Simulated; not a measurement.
Mg2Si, pressure series

Start from Mg$_{2}$Si (space group Fm-3m, No. 225; a = 6.3644 Å).

Cell and atoms are relaxed at each pressure.

Levels (PAW, earlier PAW set): PBE (420 eV, no spin-orbit coupling); r2SCAN (500 eV, scalar-relativistic without spin-orbit coupling).

The base cell above is that of PBE; each level relaxes its own structures.

```json
[
 {"case": "pressure −2 GPa", "shortest interatomic distance, PBE": "5.278 bohr", "shortest interatomic distance, r2SCAN": "[?]"},
 {"case": "pressure −1 GPa", "shortest interatomic distance, PBE": "5.241 bohr", "shortest interatomic distance, r2SCAN": "[?]"},
 {"case": "pressure 0.9 GPa", "shortest interatomic distance, PBE": "5.180 bohr", "shortest interatomic distance, r2SCAN": "5.162 bohr"},
 {"case": "pressure 2.1 GPa", "shortest interatomic distance, PBE": "5.146 bohr", "shortest interatomic distance, r2SCAN": "[?]"},
 {"case": "pressure 4.5 GPa", "shortest interatomic distance, PBE": "5.084 bohr", "shortest interatomic distance, r2SCAN": "5.072 bohr"},
 {"case": "pressure 9 GPa", "shortest interatomic distance, PBE": "4.989 bohr", "shortest interatomic distance, r2SCAN": "[?]"},
 {"case": "pressure 15 GPa", "shortest interatomic distance, PBE": "4.888 bohr", "shortest interatomic distance, r2SCAN": "4.884 bohr"},
 {"case": "pressure 22.5 GPa", "shortest interatomic distance, PBE": "4.787 bohr", "shortest interatomic distance, r2SCAN": "4.786 bohr"},
 {"case": "pressure 30 GPa", "shortest interatomic distance, PBE": "4.705 bohr", "shortest interatomic distance, r2SCAN": "4.706 bohr"}
]
```

### Question
Some entries are withheld; estimate them.

### Answer

- pressure −2 GPa, shortest interatomic distance, r2SCAN: 5.252 bohr
- pressure −1 GPa, shortest interatomic distance, r2SCAN: 5.219 bohr
- pressure 2.1 GPa, shortest interatomic distance, r2SCAN: 5.130 bohr
- pressure 9 GPa, shortest interatomic distance, r2SCAN: 4.981 bohr

The two levels differ by at most about 0.026 bohr. They put the cases in the same order.

The mesh was chosen for an insulator and is coarse for the gapless case. Load acts through the strain it causes; cell and atoms are relaxed under it. Stability against distortions was not tested. Competing high-pressure phases were not computed. The final runs are not spin-polarised.
